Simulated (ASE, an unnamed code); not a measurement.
A thermal frame of CoSi2 (fluorite type), cell Co32Si64, with the crystal as the starting point [in the CHGNet run: it stayed crystalline; mean temperature 821 K (target 800 K); density 4.80 g/cm³, volume +3 % from the start crystal's], from MD with the machine-learned potential CHGNet 0.3.0 in ASE at 800 K. Computed with PBE (plane waves, PAW; the unnamed code).

```
Property                                           Value
-----------------  -------------------------------------
plane-wave cutoff                                 420 eV
k-points                      one point, (1/4, 1/4, 1/4)
Fermi-Dirac width                               0.086 eV
spin               not polarised; no spin-orbit coupling
```

A check of the k-sampling: on the last frame of the same run a denser mesh moved the PBE forces by 0.047 eV/Å rms, the static pressure by 0.04 GPa and the free energy by 2 meV/atom. CHGNet's forces on these frames are only 0.58 times the DFT ones, so the atoms are displaced more than DFT's own dynamics would at this temperature.

```
CELL_PARAMETERS angstrom
     10.84091     0.00000     0.00000
      0.00000    10.84091     0.00000
      0.00000     0.00000    10.84091
ATOMIC_POSITIONS crystal
  Co 0.01561 0.03501 0.02856
  Si 0.14519 0.39214 0.39645
  Si 0.14184 0.13562 0.37366
  Co 0.01364 0.27890 0.25813
  Si 0.13584 0.12677 0.14996
  Si 0.14205 0.39399 0.12996
  Co 0.28315 0.99302 0.24279
  Si 0.41326 0.41409 0.10903
  Si 0.38323 0.14438 0.12274
  Co 0.27259 0.27323 0.01872
  Si 0.39795 0.13021 0.37443
  Si 0.40574 0.37949 0.40431
  Co 0.02122 0.00077 0.51514
  Si 0.14147 0.36941 0.89576
  Si 0.16123 0.13191 0.89965
  Co 0.02860 0.25958 0.78145
  Si 0.15214 0.14116 0.63617
  Si 0.13712 0.36655 0.64093
  Co 0.28760 0.00903 0.73905
  Si 0.38038 0.35955 0.62695
  Si 0.41281 0.14598 0.62805
  Co 0.26665 0.24352 0.48749
  Si 0.39512 0.11448 0.86449
  Si 0.41769 0.38752 0.90245
  Co 0.00868 0.50208 0.00594
  Si 0.17030 0.85230 0.37497
  Si 0.16377 0.63048 0.38379
  Co 0.01465 0.75907 0.28141
  Si 0.12841 0.63740 0.14250
  Si 0.13147 0.88348 0.15190
  Co 0.27650 0.52977 0.24124
  Si 0.40038 0.89375 0.12152
  Si 0.35682 0.67797 0.13056
  Co 0.26388 0.78244 0.99499
  Si 0.40758 0.60877 0.40062
  Si 0.38632 0.84682 0.38825
  Co 0.02850 0.50269 0.52519
  Si 0.14020 0.91272 0.87050
  Si 0.14628 0.63438 0.88618
  Co 0.02038 0.75830 0.78606
  Si 0.14635 0.62506 0.65791
  Si 0.13560 0.89526 0.65891
  Co 0.26823 0.49634 0.77179
  Si 0.39869 0.87425 0.62053
  Si 0.38630 0.64430 0.63728
  Co 0.25629 0.75116 0.53155
  Si 0.38806 0.63686 0.87768
  Si 0.40404 0.88595 0.88104
  Co 0.52047 0.01453 0.99978
  Si 0.64820 0.38340 0.41908
  Si 0.64506 0.14538 0.40075
  Co 0.51425 0.26493 0.24736
  Si 0.63733 0.14845 0.14686
  Si 0.64181 0.39644 0.15832
  Co 0.76239 0.03337 0.26699
  Si 0.90097 0.39630 0.16601
  Si 0.86496 0.16597 0.15539
  Co 0.75217 0.26208 0.02815
  Si 0.87591 0.14137 0.39118
  Si 0.89195 0.38293 0.42400
  Co 0.50386 0.97965 0.50307
  Si 0.65356 0.38643 0.89709
  Si 0.64820 0.15284 0.89250
  Co 0.52303 0.25309 0.77177
  Si 0.64488 0.15973 0.63619
  Si 0.67323 0.38120 0.67665
  Co 0.77068 0.02895 0.75599
  Si 0.89139 0.38336 0.66128
  Si 0.92045 0.12296 0.65150
  Co 0.77499 0.25794 0.53247
  Si 0.90923 0.12601 0.87332
  Si 0.89534 0.38784 0.90350
  Co 0.53150 0.54560 0.00284
  Si 0.65728 0.86202 0.36990
  Si 0.63505 0.63356 0.40474
  Co 0.52759 0.75150 0.26754
  Si 0.64723 0.66977 0.14203
  Si 0.62986 0.90071 0.15370
  Co 0.76542 0.52583 0.27332
  Si 0.88911 0.90886 0.14706
  Si 0.88429 0.67839 0.13376
  Co 0.76555 0.78981 0.00440
  Si 0.90352 0.60933 0.37408
  Si 0.88239 0.88222 0.37960
  Co 0.53290 0.49939 0.54308
  Si 0.64103 0.89261 0.88107
  Si 0.68302 0.63101 0.88471
  Co 0.51233 0.76842 0.75083
  Si 0.67328 0.65800 0.64791
  Si 0.64900 0.90039 0.65121
  Co 0.80733 0.52422 0.77593
  Si 0.89194 0.89662 0.64482
  Si 0.91584 0.64715 0.65290
  Co 0.80058 0.74234 0.52300
  Si 0.91575 0.65740 0.92714
  Si 0.90860 0.89356 0.90232
```

Problem. Give the forces on atoms 11, 14, 18, 24, 32, 48, 50, 52, 53, 56, 60, 63, 77, 83, 86, 92 (eV/Å), the static pressure (no kinetic part).

Solution. 
```
atom              Fx Fy Fz
----  --------------------
Si11   0.105 -0.775 -0.369
Si14     0.494 2.021 0.258
Si18     1.055 1.169 0.020
Si24   -1.141 0.169 -2.005
Si32   0.441 -0.129 -0.271
Si48   -0.611 0.052 -0.418
Si50    0.172 0.456 -1.416
Co52    -1.075 0.852 2.278
Si53  -0.654 -1.310 -0.934
Si56   -2.070 1.820 -2.078
Si60    0.680 0.325 -1.954
Si63    0.441 -1.999 0.218
Si77   1.274 -2.462 -1.579
Si83     1.186 1.405 2.094
Si86    0.180 0.425 -0.400
Si92   0.138 -1.292 -0.170
```
* **static pressure (no kinetic part)**: 1.79 GPa
